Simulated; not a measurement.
Start of a relaxation of (Ga,In)As alloy cell Ga3InAs4 (zinc blende start), prepared with a machine-learned potential:

```xyz
32
Lattice="-5.8691 5.8685 5.8693 5.8684 -5.8682 5.8682 5.8687 5.8678 -5.8689" Properties=species:S:1:pos:R:3 pbc="T T T"
In     5.8896     2.9247    -2.9496
Ga     5.8713    -0.0368     0.0344
Ga     5.8579    -2.8891     2.9507
Ga     2.9124     5.8811    -2.8822
Ga     0.0373     0.0324    -0.0010
Ga     2.9014     2.9693     0.0294
Ga     2.9556     0.0146     2.8799
Ga     5.8514     2.9406     2.9170
In     2.9380    -2.9701     5.8679
Ga     0.0363     5.8711    -0.0401
Ga     0.0103     2.8901     2.9531
Ga     2.9514     5.8521     2.9167
Ga    -0.0674    -0.0026     5.8699
In     2.9285     2.9402     5.8276
In    -2.9548     5.8472     2.9606
Ga    -2.9044     2.9302     5.8699
As     1.4786    -1.3035     4.4026
As     7.2648     1.4005     1.5479
As     1.4802     4.3816    -1.4678
As    -1.4769     1.4807     4.3984
As     1.4768     1.4767     1.4669
As     4.3921     4.3876     1.4670
As     4.4696     1.3924     4.3252
As    -4.4783     4.3028     4.4866
As    -1.3089     4.3952     1.4656
As     1.5573     7.2648     1.3894
As     1.3902     4.4756     4.3149
As     4.4730    -4.4726     4.3155
As     1.3115     1.4774     7.3366
As     4.3907     4.5619    -4.3987
As     4.3927     1.4793    -1.2996
As     4.3873    -1.4778     1.4679
```

The numbers are results of PBE (plane waves to 420 eV, PAW), not measurements. Spin–orbit coupling is left out. Its k-point mesh 3×3×3, Fermi–Dirac width 0.01 eV.

Held fixed: nothing of the cell; free forces relaxed under 0.03 eV/Å.

**Question.** What does it relax into, and how much energy is released?

**Answer.** The energy falls by 0.044 eV, and the end has space group P1.

```xyz
32
Lattice="-5.8644 5.8617 5.8581 5.8552 -5.8615 5.8487 5.8614 5.8585 -5.8579" Properties=species:S:1:pos:R:3 pbc="T T T"
In     5.8862     2.9520    -2.9317
Ga     5.8266    -0.0224     0.0470
Ga     5.8312    -2.9221     2.9160
Ga     2.9070     5.8843    -2.8880
Ga     0.0181     0.0207     0.0010
Ga     2.9132     2.9439     0.0425
Ga     2.9471     0.0224     2.8862
Ga     5.8305     2.8926     2.9300
In     2.9424    -2.9541     5.8474
Ga     0.0838     5.8242    -0.0520
Ga     0.0230     2.9239     2.9205
Ga     2.9495     5.8316     2.8765
Ga    -0.0761     0.0338     5.8528
In     2.9053     2.9513     5.8054
In    -2.9568     5.8333     2.9734
Ga    -2.9185     2.9046     5.8535
As     1.4793    -1.2864     4.4094
As     7.2553     1.4000     1.5323
As     1.4959     4.3500    -1.4851
As    -1.4795     1.4980     4.3726
As     1.4739     1.4777     1.4642
As     4.3973     4.3696     1.4609
As     4.4567     1.3795     4.3330
As    -4.4828     4.2876     4.4848
As    -1.3129     4.4068     1.4557
As     1.5478     7.2573     1.3881
As     1.3809     4.4942     4.3088
As     4.4549    -4.4742     4.3007
As     1.3202     1.4750     7.3134
As     4.3737     4.5549    -4.3913
As     4.3899     1.4848    -1.3060
As     4.3632    -1.4903     1.4639
```
